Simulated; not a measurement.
**Input and output of a self-consistent single point for FeNi (R-3m, 2 atoms in the cell) (unnamed code)**

Level of theory: LDA (PW92), default PAW files made with PBE (plane waves; the unnamed code).

Input:

Unnamed-code input:
```yaml
crystal:
  lattice:
    - [1.251640, 0.722635, 4.110989]
    - [-1.251640, 0.722635, 4.110989]
    - [0.000000, -1.445269, 4.110989]
  atoms:
    - { symbol: Fe, position: [0.000000, 0.000000, 0.000000], spin: 4.0 }
    - { symbol: Ni, position: [0.500000, 0.500000, 0.500000], spin: 2.0 }
basis:
  ecutwfc: 420.0 eV
kpoints:
  mp_grid: { grid: [13, 13, 13] }
hamiltonian:
  xc: lda
  pseudopotentials: { kind: paw }
magnetization:
  spin_polarized: true
scf:
  occupations: { method: fermi_dirac, width: 0.1 eV }
output:
  forces: true
  eigenvalues: true
  stress: true
```

Log, with long lists cut:

```
WARN dft: RAYON_NUM_THREADS=1 ignored (pool sized by the plan → 1); use --threads N
basis.fft_grid_basis auto: the FFT boxes are laid along the combinations [[1, 0, -1], [0, 1, -1], [0, 0, 1]] of the cell's own vectors, 2.503, 2.503 and 4.358 …
Pseudopotentials: kind: paw
Pseudopotential: Fe, paw, valence charge 16
Pseudopotential: Ni, paw, valence charge 18
Crystal: 2 atoms, lattice volume = 22.310 Å³
Basis set: ecut = 420 eV, 445 PW (Γ), FFT grids on a1−a3, a2−a3, a3
Bands: 24, of which v1, the nominal top of the filled ones, is band 17 counted from 1 (16 counted from 0)
Symmetry: 12 space group operations
Space group: R-3m (ITA 166), of the structure as read, at distance tolerance 2.8e-5 Å
Magnetic group: BNS 166.97 (UNI 1327), of the structure as read, at distance tolerance 2.8e-5 Å
k-points: 231 of 2197
PAW frozen core: Fe, regenerated for the run's functional, and the local potential with it
PAW frozen core: Ni, regenerated for the run's functional, and the local potential with it
Initial density: superposition of atomic densities (chi_scale 0.1, normalization cell)
Starting moments: Σ|m| = 6 μB on 2 of 2 sites
Initial wavefunctions: pseudopotential atomic-orbital guess
Eigensolver: davidson
Functional: x = slater, c = lda
SCF iter   1: F=—  HF=-10193.472805 eV  |F-HF|=—  |Δ(HF+E_count)|=         —  Δρ=2.26e-1 (↑2.26e-1 ↓1.07e-1)  dr2=2.73e0  dr2_m=5.39e0  M=3.009 μB ∫|m|=3.089 μB  β_m=0.30  ethr=3.10e-3  ⟨swp⟩=4.8  Hψ=40115  notcnv=0
Mixer restart at iter 1: flushing history
all-band conjugate gradients solve this SCF's bands
preconditioner: auto → none
SCF iter   2: F=—  HF=-10192.030735 eV  |F-HF|=—  |Δ(HF+E_count)|=    1.44e0  Δρ=1.02e-1 (↑1.02e-1 ↓9.36e-2)  dr2=1.90e-1  dr2_m=1.89e0  M=3.228 μB ∫|m|=3.326 μB  β_m=0.43  ethr=3.10e-3  ⟨swp⟩=2.5  Hψ=21456  notcnv=0  defer=239
SCF iter   3: F=—  HF=-10193.109186 eV  |F-HF|=—  |Δ(HF+E_count)|=    1.08e0  Δρ=7.06e-2 (↑7.06e-2 ↓5.17e-2)  dr2=1.82e0  dr2_m=2.75e-1  M=3.243 μB ∫|m|=3.374 μB  β_m=0.38  ethr=5.58e-4  ⟨swp⟩=3.1  Hψ=25284  notcnv=0  defer=242
SCF iter   4: F=—  HF=-10193.061180 eV  |F-HF|=—  |Δ(HF+E_count)|=   4.80e-2  Δρ=7.23e-2 (↑4.41e-2 ↓7.23e-2)  dr2=1.35e0  dr2_m=3.92e-1  M=2.983 μB ∫|m|=3.109 μB  β_m=0.31  ethr=5.58e-4  ⟨swp⟩=3.0  Hψ=27187  notcnv=0  defer=271
SCF iter   5: F=—  HF=-10193.168890 eV  |F-HF|=—  |Δ(HF+E_count)|=   1.08e-1  Δρ=2.83e-2 (↑2.96e-3 ↓2.83e-2)  dr2=1.51e-1  dr2_m=3.88e-2  M=3.087 μB ∫|m|=3.230 μB  β_m=0.60  ethr=5.58e-4  ⟨swp⟩=2.5  Hψ=19555  notcnv=0  defer=285
SCF iter   6: F=—  HF=-10193.227851 eV  |F-HF|=—  |Δ(HF+E_count)|=   5.90e-2  Δρ=7.05e-3 (↑1.42e-3 ↓7.05e-3)  dr2=8.64e-3  dr2_m=3.36e-3  M=3.081 μB ∫|m|=3.227 μB  β_m=0.63  ethr=4.45e-4  ⟨swp⟩=2.2  Hψ=17494  notcnv=0  defer=299
SCF iter   7: F=—  HF=-10193.228682 eV  |F-HF|=—  |Δ(HF+E_count)|=   8.31e-4  Δρ=2.40e-3 (↑2.40e-3 ↓9.09e-4)  dr2=9.32e-4  dr2_m=2.84e-4  M=3.073 μB ∫|m|=3.219 μB  β_m=0.63  ethr=2.54e-5  ⟨swp⟩=2.0  Hψ=17189  notcnv=0  defer=300
SCF iter   8: F=—  HF=-10193.228887 eV  |F-HF|=—  |Δ(HF+E_count)|=   2.05e-4  Δρ=6.65e-4 (↑6.65e-4 ↓1.38e-4)  dr2=6.07e-5  dr2_m=2.55e-5  M=3.078 μB ∫|m|=3.224 μB  β_m=0.74  ethr=2.74e-6  ⟨swp⟩=2.1  Hψ=15019  notcnv=0  defer=299
SCF iter   9: F=—  HF=-10193.228918 eV  |F-HF|=—  |Δ(HF+E_count)|=   3.06e-5  Δρ=1.56e-4 (↑1.05e-4 ↓1.56e-4)  dr2=2.21e-6  dr2_m=2.89e-6  M=3.079 μB ∫|m|=3.224 μB  β_m=0.86  ethr=1.79e-7  ⟨swp⟩=2.0  Hψ=14925  notcnv=0  defer=299
SCF iter  10: F=—  HF=-10193.228919 eV  |F-HF|=—  |Δ(HF+E_count)|=   8.35e-7  Δρ=5.88e-5 (↑2.17e-5 ↓5.88e-5)  dr2=8.72e-7  dr2_m=9.84e-8  M=3.079 μB ∫|m|=3.224 μB  β_m=0.81  ethr=6.51e-9  ⟨swp⟩=2.3  Hψ=17159  notcnv=0  defer=299
SCF iter  11: F=—  HF=-10193.228919 eV  |F-HF|=—  |Δ(HF+E_count)|=   5.36e-8  Δρ=1.99e-5 (↑5.91e-6 ↓1.99e-5)  dr2=9.78e-8  dr2_m=1.62e-8  M=3.079 μB ∫|m|=3.224 μB  β_m=0.91  ethr=2.56e-9  ⟨swp⟩=2.4  Hψ=14262  notcnv=0  defer=299
SCF iter  12: F=-10193.228919 eV  HF=-10193.228919 eV  |F-HF|=1.19e-9  |Δ(HF+E_count)|=   1.38e-8  Δρ=1.62e-6 (↑6.20e-7 ↓1.62e-6)  dr2=1.29e-9  dr2_m=1.17e-10  M=3.079 μB ∫|m|=3.224 μB  ethr=2.88e-10  ⟨swp⟩=5.4  Hψ=39247  notcnv=0
SCF 1 converged in 12 iterations: F = -10193.228919 eV  dr2 = 1.29e-9
the search or the solves at the SCF's close seem to have found levels that the self-consistency loop had missed (the run counts 1) …
SCF converged after 12 iterations
Magnetization: 3.0794 μB (18.5397 up, 15.4603 down)
Absolute magnetization: 3.2252 μB (∫|ρ↑−ρ↓|, with the PAW one-centre terms)
Spin contamination: 0.0444 ħ² per cell (⟨S²⟩ above its minimum at these occupations)
Per-site moments (μB) at R_I (Å): [(2.39012967709456, 1.0326029826656227), (0.7186576284850181, 1.0326029826656227)]
Free energy (F): -10193.228919 eV
Harris-Foulkes:  -10193.228919 eV  (|F-HF|=1.19e-9)
Internal energy: -10193.155782 eV  (E = F + TS)
E sigma→0 (E₀):  -10193.192350 eV
Entropy (-TS):   -0.073137 eV (-36.568 meV/atom)
Fermi energy:    17.958983 eV
--- Per-component energies (eV) ---
  E_band       = -503.563292
  E_kinetic    = 633.376587
  E_local      = -5550.435818  (includes V_loc(G=0)·N_el)
  E_nonlocal   = 861.073972
  E_hartree    = 2318.286914
  E_xc         = -201.602033
  E_vxc        = -260.941810  (∫ρ·V_xc dr)
  E_paw        = -2868.299331  (= ΣΔE_a)
  E_vpaw       = -823.210314  (= ΣTr[D̂ρ^β])
  E_aug_tail   = 0.000997  (compensation charges beyond the density's cutoff)
  E_ewald      = -5386.392726
  E_core_change = 0.835656  (= ΣΔE_core)
  E_smearing   = -0.073137  (= −TS)
  E_closure    = 0.000000  (closes the sum)
  Σ components = -10193.228919   (vs F -10193.228919, Δ=0.00e0)
--- Forces (eV/Å), atoms counted from 1 ---
  atom   1  Fe    -0.00000000     0.00000000    -0.00000000
  atom   2  Ni     0.00000000     0.00000000    -0.00000000
  max |Σ_I F_I| component: 5.89e-29 eV/Å
--- Stress (GPa, compression-positive) ---
      -15.147483       0.000000      -0.000000
        0.000000     -15.147483       0.000000
       -0.000000       0.000000     -14.716106
  P = ⅓ Tr σ = -15.0037 GPa (-150.037 kbar)
  The stress holds the Pulay correction. Without it, at fixed plane waves, as pw.x and ABINIT print it: P = -15.1598 GPa
--- Band table (eV; the first three rows and the last of 462) ---
  k-point 0 ↑: bands = ["-84.9365", "-69.4424", "-45.7626", "-45.6420", "-45.6420", "-35.9553", "-35.6258", "-35.6258", "8.9994", "12.9126", "15.4404", "15.4598", "15.4598", "15.5533", "15.5533", "16.6525", "16.6525", "17.4904", "17.4904", [...]
  k-point 1 ↑: bands = ["-84.9353", "-69.4392", "-45.7614", "-45.6511", "-45.6442", "-35.9527", "-35.6459", "-35.6306", "9.2122", "13.0505", "15.3553", "15.4529", "15.5170", "15.5406", "15.6238", "16.5173", "16.5960", "16.6723", "17.4577", [...]
  k-point 2 ↑: bands = ["-84.9319", "-69.4304", "-45.7579", "-45.6763", "-45.6505", "-35.9456", "-35.7014", "-35.6438", "9.8321", "13.4253", "15.0465", "15.2549", "15.6633", "15.7293", "15.7973", "15.8420", "16.4363", "16.7506", "17.3686", [...]
  k-point 230 ↓: bands = ["-84.0361", "-66.7625", "-44.8917", "-44.7815", "-44.7744", "-33.2756", "-33.0811", "-33.0641", "11.3760", "11.9557", "15.7660", "16.2709", "16.5006", "16.7353", "17.3289", "17.6418", "17.8341", "18.0287", "19.3652", [...]
```

The run converged in 12 iterations.

The starting cell comes from a database of computed structures (which also holds hypothetical and non-ambient phases and stackings), without a prior relaxation at this level. Its lattice was rescaled by up to half a per cent. The magnetic order is the one reached from the typed start; others were not searched systematically. With a pressure of about -15 GPa the cell is away from its equilibrium volume at this level. The unnamed code's pressure includes its estimate of the finite-basis (Pulay) stress.
